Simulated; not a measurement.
Start of a relaxation of TaS2 on MoSSe (MoSSe trigonal-prismatic (1H); TaS2 trigonal-prismatic (1H); facing atoms over hollows or bridges; layers strained to one cell):

```yaml
crystal:
  lattice:
    - [3.21714, 0.00000, 0.00000]
    - [-1.60857, 2.78612, 0.00000]
    - [0.00000, 0.00000, 27.49000]
  atoms:
    - { symbol: S, position: [0.66667, 0.33333, 0.32739] }
    - { symbol: Mo, position: [0.33333, 0.66667, 0.38305] }
    - { symbol: Se, position: [0.66667, 0.33333, 0.44562] }
    - { symbol: S, position: [0.00000, 0.00000, 0.55838] }
    - { symbol: Ta, position: [0.33333, 0.66667, 0.61550] }
    - { symbol: S, position: [0.00000, 0.00000, 0.67261] }
```

Calculation: PBE+D3(BJ) (plane waves to 420 eV, PAW). Spin–orbit coupling is left out; the runs are not spin-polarised. Its k-point mesh 15×15×1, Fermi–Dirac width 0.05 eV. A dipole correction is on.

Held fixed: the whole cell; free forces relaxed under 0.012 eV/Å.

What does it relax into, and how much energy is released?

The energy falls by 0.024 eV, and the end has space group P3m1, which the start had and the run cannot lower; the largest move of an atom within the cell is 0.118 Å (S4).

```yaml
crystal:
  lattice:
    - [3.21714, 0.00000, 0.00000]
    - [-1.60857, 2.78612, 0.00000]
    - [0.00000, 0.00000, 27.49000]
  atoms:
    - { symbol: S, position: [0.66667, 0.33333, 0.33087] }
    - { symbol: Mo, position: [0.33333, 0.66667, 0.38672] }
    - { symbol: Se, position: [0.66667, 0.33333, 0.44866] }
    - { symbol: S, position: [0.00000, 0.00000, 0.55410] }
    - { symbol: Ta, position: [0.33333, 0.66667, 0.61192] }
    - { symbol: S, position: [0.00000, 0.00000, 0.67028] }
```
